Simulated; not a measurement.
The program is run on Mn3Pd5 (P1, 8 atoms in the cell), and the run fails. The aim is a self-consistent single point with DFT, PBEsol, plane waves, PAW files made with PBE.

Cell that was meant: a = 5.4339 Å, b = 5.4339 Å, c = 4.0991 Å, α = 90.00°, β = 90.00°, γ = 97.45°.

Part of the input:

Input:
```yaml
  spin_polarized: true
scf:
  occupations: { method: cold, width: 0.0073 Ry }
  max_iter: 2
output:
  forces: true
  eigenvalues: true
```

Log, with long lists cut:

```
SCF iter   1: F=—  HF=-46201.057844 eV  |F-HF|=—  |Δ(HF+E_count)|=         —  Δρ=5.08e-1 (↑2.30e-1 ↓5.08e-1)  dr2=8.55e2  dr2_m=4.11e1  M=2.059 μB ∫|m|=2.327 μB  β_m=0.30  ethr=3.10e-3  ⟨swp⟩=6.5  Hψ=30108  notcnv=0
all-band conjugate gradients solve this SCF's bands
preconditioner: auto → Kerker (q_TF=auto, 2.782 Å⁻¹)
spin=Collinear: Kerker preconditioning applied to the charge; magnetization (m = ρ↑ − ρ↓) channel mixes plain (no charge-response kernel on spin).
SCF iter   2: F=—  HF=-46160.626561 eV  |F-HF|=—  |Δ(HF+E_count)|=    4.04e1  S|Δr|=    0.00e0  Δρ=2.72e-1 (↑2.72e-1 ↓1.37e-1)  dr2=1.72e2  dr2_m=5.60e0  M=6.741 μB ∫|m|=6.800 μB  β_m=0.30  ethr=3.10e-3  ⟨swp⟩=8.1  Hψ=29207  notcnv=0
spin-set hold released at iteration 2 (site moments show no strong build)
Error: did not converge after 2 iterations: dr2 = 1.72e2 (threshold 1.00e-7), under the density mixer `msr1`, which `scf.mixing.algorithm: auto` chose by the deck's other keys (type `scf.mixing.algorithm: msr1` to keep it); raise `scf.max_iter`, which need not help a stalled SCF, or adjust the mixing (`scf.mixing`) or, under a smearing, its width (`scf.occupations.width`, in either direction: another width is another result); this run sums exchange and correlation on more points than the dense box has (`basis.xc_grid`), where a deck that converges on the dense box may not converge: try another level (where the key is left out runs that use forces, runs that use the stress, [...]
```

**Question.** What is wrong, and how is it fixed?

**Answer.** The fault is an iteration limit that is too low. The loop is cut before its threshold is met, so whatever is printed at the end is not self-consistent. To fix it, raise the limit, or leave it to the default. The run ended unconverged after 2 iterations.

An input that runs soundly differs in these lines (not the only fix; some lines may just follow from the change or write a value another way):
```diff
-  max_iter: 2
```

With that input, the run converged in 17 iterations: free energy E − TS (on the zero of these files) -46140.9723 eV; Fermi level (on the code's own zero) 17.31 eV; pressure -6.07 GPa; largest force (vector length) 0.344 eV/Å; size of the cell's spin moment 13.72 μB (DFT, PBEsol, plane waves, PAW files made with PBE).

On the sound input: the starting cell comes from a database of computed structures (which also holds hypothetical and non-ambient phases and stackings), without a prior relaxation at this level. Its atoms were displaced at random from the sites of space group no. 65. The magnetic order is the one reached from the typed start; others were not searched systematically. The program warned that, by what it read of turns of the moments, another magnetic order lies lower. With a pressure of about -6 GPa the cell is away from its equilibrium volume at this level. The program's pressure includes its estimate of the finite-basis (Pulay) stress. Without a gap this mesh is coarse (it stands for a supercell whose shortest vector is 16 Å).
